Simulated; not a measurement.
Input:

End structure of the (0001) surface of WC-type MoN in its 1x1 cell (cut with top plane N, bottom plane N), outermost plane spacing 1.43 Å in the ideal cut (one of several cuts of this face), with 1 N a cell over the bulk's ratio:

```yaml
crystal:
  lattice:
    - [2.87158, 0.00000, 0.00000]
    - [-1.43579, 2.48686, 0.00000]
    - [0.00000, 0.00000, 27.50000]
  atoms:
    - { symbol: N, position: [0.33333, 0.66667, 0.30296] }
    - { symbol: Mo, position: [0.00000, 0.00000, 0.34345] }
    - { symbol: N, position: [0.33333, 0.66667, 0.39891] }
    - { symbol: Mo, position: [0.00000, 0.00000, 0.44840] }
    - { symbol: N, position: [0.33333, 0.66667, 0.50000] }
    - { symbol: Mo, position: [0.00000, 0.00000, 0.55160] }
    - { symbol: N, position: [0.33333, 0.66667, 0.60109] }
    - { symbol: Mo, position: [0.00000, 0.00000, 0.65655] }
    - { symbol: N, position: [0.33333, 0.66667, 0.69704] }
```

Model: 9-atom slab, Mo4N5, 11.4 Å thick at the start, 15x15x1 mesh, Fermi-Dirac 0.1 eV, dipole correction, all atoms relaxed; held to the start's symmetry, so lower structures may exist; no spin, no spin-orbit, no U.

### Question
What work function of the top face does PBE give?

### Answer
6.87 eV
